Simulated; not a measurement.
In a bare Li wire first cut along [110] of bcc Li, 15 atoms a period, spin-degenerate bands cross the Fermi level 9 times between Γ and the zone edge.

Computed with PBE (plane waves to 420 eV, PAW). Mesh 1×1×14. No spin polarisation. Periodic cell, 16 × 18 Å across the wire. An idealised model: its period is 3.24 Å, far shorter than the [110] repeat of bulk bcc Li, so the wire no longer has the bulk's [110] structure. Symmetry and one short period hold its shape; lower forms weren't sought.

Problem. What are the conductance and the two-terminal resistance of a perfect, endless piece?

Solution. Each crossing on the half of the zone with k > 0 has a partner at −k, so it gives one mode in each direction. Counting spin there are 18 modes, each carrying e²/h = 38.74 μS. G = 18 × 38.74 = 697.3 μS and R = 1/G = 1.43 kΩ, whatever the length. Scattering by phonons, roughness and contacts can only raise R.
